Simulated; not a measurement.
## WSe2 (P-3m1, No. 164, 12 atoms in the cell; start mp-1028698; a measured phase of this formula has another space group)

The numbers are results of PBEsol (PAW), not measurements.

Run with plane-wave cutoff 520 eV, 12×12×1 k mesh (along the axes of the cell as run), Fermi–Dirac smearing 0.01 eV, no spin polarisation, scalar-relativistic PAW data made under PBE.

Cell (relaxed at this level):

```
WSe2
1.0
    3.27081     0.00000     0.00000
   -1.63540     2.83260     0.00000
    0.00000     0.00000    35.76941
W Se
4 8
Direct
  0.66667   0.33333   0.90758
  0.33333   0.66667   0.09242
  0.66667   0.33333   0.27715
  0.33333   0.66667   0.72285
  0.33333   0.66667   0.95438
  0.66667   0.33333   0.04562
  0.33333   0.66667   0.32390
  0.66667   0.33333   0.67610
  0.66667   0.33333   0.76966
  0.33333   0.66667   0.23034
  0.66667   0.33333   0.13923
  0.33333   0.66667   0.86077
```

| Property | Value |
|---|---|
| band gap | 1.17 eV (on the SCF k mesh) |
| Γ–Γ gap | 2.85 eV |

Note: the relaxation could not lower the start's symmetry, so the cell can be a saddle point above a distorted one; the cell holds a film of four WSe2 layers with a wide vacuum gap to its next image, not bulk WSe2, so the gaps are the film's and the length c has no meaning for the bulk; the level has no dispersion term, so the layers' spacing and the moduli can rest on weak binding.

Spin–orbit coupling is not included.

Computed values are for the static lattice.

Computing time: very roughly 12 core-minutes.

A start named mp-… is a Materials Project structure, which need not be a measured phase.

The program is a code for electronic structure.
